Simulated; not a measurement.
BaF2 (P6₃/mmc, No. 194, 6 atoms in the cell; start mp-8644; a measured phase of this formula has another space group), treated with LDA (PAW).

Numerical settings: plane-wave cutoff 520 eV, 12×12×6 k mesh (along the axes of the cell as run), Fermi–Dirac smearing 0.01 eV, scalar-relativistic PAW data made under PBE.

Cell (relaxed at this level):

```
BaF2
1.0
    4.31090     0.00000     0.00000
   -2.15545     3.73335     0.00000
    0.00000     0.00000     5.79072
Ba F
2 4
Direct
  0.33333   0.66667   0.25000
  0.66667   0.33333   0.75000
  0.00000   0.00000   0.50000
  0.00000   0.00000   0.00000
  0.66667   0.33333   0.25000
  0.33333   0.66667   0.75000
```

Question: Give the computed band gap, direct gap at Γ and bulk modulus B0.

Answer: 
band gap: 5.89 eV (on the SCF k mesh)
direct gap at Γ: 6.58 eV
bulk modulus B0: 72.0 GPa

Note: the relaxation could not lower the start's symmetry, so the cell can be a saddle point above a distorted one; the bulk modulus is −V dP/dV from two relaxed cells at ±2 % in volume.

Spin–orbit coupling is not included.

Static lattice: no zero-point or thermal effects.

A start named mp-… is a Materials Project structure, which need not be a measured phase.
